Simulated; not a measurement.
The starting structures come from a database of crystals and need not be the phases stable at ambient conditions.

Crystal: LiNbO3 (R-3c, the high-temperature paraelectric phase, held by symmetry, not the ferroelectric R3c phase stable at ambient conditions, 10 atoms a cell, 11.1 Å³ an atom, -9 GPa at this level); both levels run on this one cell.

Complex bands along the normal of (001) by the program (plane waves, PAW, no spin-orbit coupling). r2SCAN gives a gap of 2.80 eV and a slowest mid-gap decay of 0.296 1/Å.

What does PBE give on the same cell, and what does that do to the current through 2 nm?

Gap 2.43 eV, κ = 0.272 1/Å. The mid-gap transmission through 2 nm changes by exp(2 × 20 × (0.296 − 0.272)) = a factor of 2.6 against r2SCAN.

The program is an electronic-structure code.
